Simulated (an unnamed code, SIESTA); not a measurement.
A SIESTA input for a self-consistent single point of LaZnGa (P6_3/mmc, 6 atoms in the cell) (DFT, GGA PBEsol, numerical atomic orbitals DZP, PseudoDojo PBEsol standard norm-conserving potentials (rewritten from UPF to PSML)):

```
# files in the folder: La.psml Zn.psml Ga.psml (PseudoDojo PBEsol standard)
SystemName  LaZnGa
SystemLabel siesta

NumberOfAtoms                6
NumberOfSpecies              3
%block ChemicalSpeciesLabel
  1 57 La
  2 30 Zn
  3 31 Ga
%endblock ChemicalSpeciesLabel
LatticeConstant              4.402219 Ang
%block LatticeVectors
     1.000000000    0.000000000    0.000000000
    -0.499999886    0.866025293    0.000000000
     0.000000000    0.000000000    1.791400655
%endblock LatticeVectors
AtomicCoordinatesFormat      Bohr
%block AtomicCoordinatesAndAtomicSpecies
     0.000000000    0.000000000    7.451320501  1
     0.000000000    0.000000000    0.000000000  1
    -0.000003530    4.802971894   11.176980751  2
     4.159498600    2.401482345    3.725660250  2
    -0.000003530    4.802971894    3.725660250  3
     4.159498600    2.401482345   11.176980751  3
%endblock AtomicCoordinatesAndAtomicSpecies

XC.functional                GGA
XC.authors                   PBEsol
PAO.BasisSize                DZP
PAO.EnergyShift              0.01 Ry
MeshCutoff                   300 Ry
%block kgrid.MonkhorstPack
    6   0   0  0.0
    0   6   0  0.0
    0   0   3  0.0
%endblock kgrid.MonkhorstPack
OccupationFunction           MP
OccupationMPOrder            0
ElectronicTemperature        1160.45 K

MaxSCFIterations             150
SCF.Mixer.Method             Pulay
SCF.Mixer.Weight             0.1
SCF.Mixer.History            8
SCF.DM.Tolerance             1.0E-05
Diag.ParallelOverK           true
WriteForces                  true
Charge.Mulliken              end
```

Q: Give the unnamed-code input for the same structure, mesh, smearing and functional.

A: This is the input that was run; spellings and numerical settings could be chosen otherwise.

Unnamed-code input:
```yaml
# LaZnGa
crystal:
  lattice:
    - [4.402219, 0.000000, 0.000000]
    - [-2.201109, 3.812433, 0.000000]
    - [0.000000, 0.000000, 7.886138]
  atoms:
    - { symbol: La, position: [0.000000, 0.000000, 0.500000] }
    - { symbol: La, position: [0.000000, 0.000000, 0.000000] }
    - { symbol: Zn, position: [0.333333, 0.666667, 0.750000] }
    - { symbol: Zn, position: [0.666667, 0.333333, 0.250000] }
    - { symbol: Ga, position: [0.333333, 0.666667, 0.250000] }
    - { symbol: Ga, position: [0.666667, 0.333333, 0.750000] }
kpoints:
  mp_grid: { grid: [6, 6, 3] }
hamiltonian:
  xc: pbesol
  pseudopotentials: { paw: { folder: ./paw }, kind: paw }
scf:
  occupations: { method: gaussian, width: 0.1 eV }
output:
  forces: true
  eigenvalues: true
  stress: true
```

Basis settings and potentials, where a program has them, do not carry over. This input uses DFT, PBEsol, plane waves, PAW files made with PBE. Both were run: pressure 0.86 GPa in SIESTA and 1.57 in the unnamed code. The unnamed code's pressure is the one without its finite-basis correction.

On SIESTA: the starting cell comes from a database of computed structures (which also holds hypothetical and non-ambient phases and stackings), without a prior relaxation at this level. For this run, on top of that: lattice scaled by 0.98. Values carry the incompleteness of an atom-centred basis.

On the unnamed code: the starting cell comes from a database of computed structures (which also holds hypothetical and non-ambient phases and stackings), without a prior relaxation at this level. For this run, on top of that: lattice scaled by 0.98.
